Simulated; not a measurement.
Starting structure for a constructed model of the (111)A surface of 3C silicon carbide, Si-terminated, 2x2 C adatom at H3 (bottom of the slab: 4 H on 4 bottom sites).

```
CELL_PARAMETERS angstrom
      6.19426     0.00000     0.00000
     -3.09713     5.36438     0.00000
      0.00000     0.00000    26.50000
ATOMIC_POSITIONS crystal
  C  0.00000 0.00000 0.34938
  C  0.50000 0.00000 0.34938
  C  0.00000 0.50000 0.34938
  C  0.50000 0.50000 0.34938
  Si 0.33333 0.16667 0.37323
  Si 0.83333 0.16667 0.37323
  Si 0.33333 0.66667 0.37323
  Si 0.83333 0.66667 0.37323
  C  0.33333 0.16667 0.44480
  C  0.83333 0.16667 0.44480
  C  0.33333 0.66667 0.44480
  C  0.83333 0.66667 0.44480
  Si 0.16667 0.33333 0.46866
  Si 0.66667 0.33333 0.46866
  Si 0.16667 0.83333 0.46866
  Si 0.66667 0.83333 0.46866
  C  0.16667 0.33333 0.54023
  C  0.66667 0.33333 0.54023
  C  0.16667 0.83333 0.54023
  C  0.66667 0.83333 0.54023
  Si 0.00000 0.00000 0.56409
  Si 0.50000 0.00000 0.56409
  Si 0.00000 0.50000 0.56409
  Si 0.50000 0.50000 0.56409
  C  0.00000 0.00000 0.63566
  C  0.50000 0.00000 0.63566
  C  0.00000 0.50000 0.63566
  C  0.50000 0.50000 0.63566
  Si 0.33333 0.16667 0.65951
  Si 0.83333 0.16667 0.65951
  Si 0.33333 0.66667 0.65951
  Si 0.83333 0.66667 0.65951
  H  0.00000 0.00000 0.30674
  H  0.50000 0.00000 0.30674
  H  0.00000 0.50000 0.30674
  H  0.50000 0.50000 0.30674
  C  0.16667 0.33333 0.69326
```

Calculation: PBE (plane waves to 420 eV, PAW).

Model: 37-atom slab, 10.2 Å thick at the start with caps and adatoms (thin: gaps and levels are the slab's own), 5x5x1 mesh, Fermi-Dirac 0.025 eV, dipole correction, 8 atoms held, the rest relaxed; held to the start's symmetry, so lower structures may exist; no spin, no spin-orbit, no U. Held atoms (counted from 1): 1, 2, 3, 4, 5, 6, 7, 8.

Task: Which atoms move most when this structure relaxes, how far, and what energy is gained?

Result: the energy falls by 2.26 eV. In PBE it is, or lies within 0.01 eV a 1x1 cell of, the lowest of the 3 structures of its composition computed so far; subsurface sites and larger cells were not tried. Moves over a fifth of the largest (Å, atoms counted from 1):

| atom | Δx | Δy | Δz |
|---|---|---|---|
| Si32 | 0.00 | 0.00 | -0.45 |
| C26 | 0.00 | 0.00 | 0.42 |
| C37 | 0.00 | 0.00 | 0.32 |
| Si29 | -0.17 | 0.10 | 0.13 |
| Si30 | 0.17 | 0.10 | 0.13 |
| Si31 | 0.00 | -0.20 | 0.13 |
| Si22 | 0.00 | 0.00 | 0.14 |

Path of the relaxation:

```tsv
step	E − E_final (eV)
1	2.262
2	0.907
3	0.253
4	0.063
5	0.054
6	0.008
7	0.000
8	0.000
```
